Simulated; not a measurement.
**RbScS2O8: pressure series**

Consider RbScS2O8 (space group P-3m1, No. 164; a = 5.2613 Å, c = 7.9807 Å; a cell from a computed database, its experimental status unchecked).

Cell and atoms are relaxed at each pressure.

Calculations: r2SCAN (plane waves to 500 eV, PAW, spin-orbit coupling left out).

```
case              c/a ratio  band gap  width of the top valence band
----------------  ---------  --------  -----------------------------
base                  1.517   4.75 eV                        0.26 eV
pressure −2 GPa       1.653   4.70 eV                        0.22 eV
pressure −1 GPa       1.571   4.74 eV                        0.23 eV
pressure 3 GPa        1.429   4.79 eV                        0.32 eV
pressure 7 GPa        1.373   4.87 eV                        0.39 eV
pressure 15 GPa       1.317   5.01 eV                        0.44 eV
pressure 30 GPa       1.265   5.18 eV                        0.48 eV
pressure 50 GPa       1.216   5.24 eV                        0.53 eV
pressure 75 GPa       1.115   4.94 eV                        0.40 eV
pressure 100 GPa      0.962   3.78 eV                        0.69 eV
```

From pressure 30 GPa on, the axis ratios lie over 15 % from the base's, so the cell there is far from its starting form. Load acts through the strain it causes; cell and atoms are relaxed under it. Stability against distortions was not tested. No other phases were tried under pressure. The base started in P321 and relaxed to P-3m1 at this level. All final runs are without spin polarisation.

The program is an electronic-structure code.
